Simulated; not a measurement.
# Element substitutions in HfO2

Start from HfO₂ (space group Pca2_1, No. 29; a = 5.228 Å, b = 5.017 Å, c = 5.042 Å).

Each row replaces one element on all its sites; cell and atoms are relaxed.

Method: PBEsol (plane waves to 420 eV, PAW, no spin-orbit coupling).

```tsv
change	band gap	space group	density
base	4.36 eV	Pca2_1 (No. 29)	10.57 g/cm³
O → Cl	zero	Pbcn (No. 60)	6.59 g/cm³
Hf → Mg	zero	(withheld)	(withheld)
Hf → W	0.13 eV	Cmc2_1 (No. 36)	10.96 g/cm³
```

Task: Complete the table.

Result: 
- Hf → Mg, space group: I4/mmm (No. 139)
- Hf → Mg, density: 3.33 g/cm³

Spin-orbit coupling, missing from the scalar runs, can matter with Hf and W. No phonon test of stability was made. The relaxed MgO2 has chains of evenly spaced O atoms, 1.90 Å apart, not the short O–O pairs of real magnesium peroxide, so it may be a saddle point that would distort once its symmetry is broken. As relaxed here, HfCl2, MgO2 and WO2 are hypothetical phases, not in the database extracts checked. All final runs are without spin polarisation. This is not the structure that HfO2 has at room temperature and ambient pressure. The zero or small gap of HfCl2 and WO2 can change with the level of theory.

The program is a quantum-chemistry and plane-wave code.
